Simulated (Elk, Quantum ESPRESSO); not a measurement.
# One structure in several programs: MnPd (P4/mmm, 2 atoms in the cell)

Self-consistent single point.

```
MnPd
1.0
    3.00107     0.00000     0.00000
    0.00000     3.00107     0.00000
    0.00000     0.00000     3.34348
Mn Pd
1 1
Cartesian
  0.00000   0.00000   0.00000
  1.50053   1.50053   1.67174
```
Moments meant for the start (each program seeds them in its own way; μB, in the order of the atoms Mn Pd): 4.0 0.0.

Shared settings, as Quantum ESPRESSO writes them: occupations = smearing; smearing = fd; degauss = 0.0073499 Ry; noncolin = true; lspinorb = true; K_POINTS = automatic 9 9 8 0 0 0. Potentials and cutoffs stand in the table.

```tsv
code	model	size of the net moment (μB/atom)	cutoff
Elk	LDA (PW92), spin-orbit coupling in second variation, all-electron FP-LAPW, Elk's shipped species files, APW+lo basis with extra local orbitals	2.21	rgkmax 7.5
Quantum ESPRESSO	LDA (PZ), spin-orbit coupling, PseudoDojo fully relativistic norm-conserving (PBE) pseudopotentials	2.20	100 Ry
```

Both runs are ferromagnetic: with one Mn atom in the cell, antiferromagnetic order between Mn atoms can't form. Ordered MnPd is known as an antiferromagnet, so the net moment is that of the ferromagnetic state, not of the real material.

The spread over the programs that give each value: size of the net moment within 0.01 μB/atom.

Elk treats all electrons, but the usual bases taken here (sphere radii, linearisation, local orbitals, empty states) were not tested for convergence, so the values are no reference for the others. The same LDA comes in different parametrisations, which differ slightly.

The starting cell comes from a database of computed structures (which also holds hypothetical and non-ambient phases and stackings), without a prior relaxation at this level.

Left out of this page: unnamed code (with a known weakness of the program).
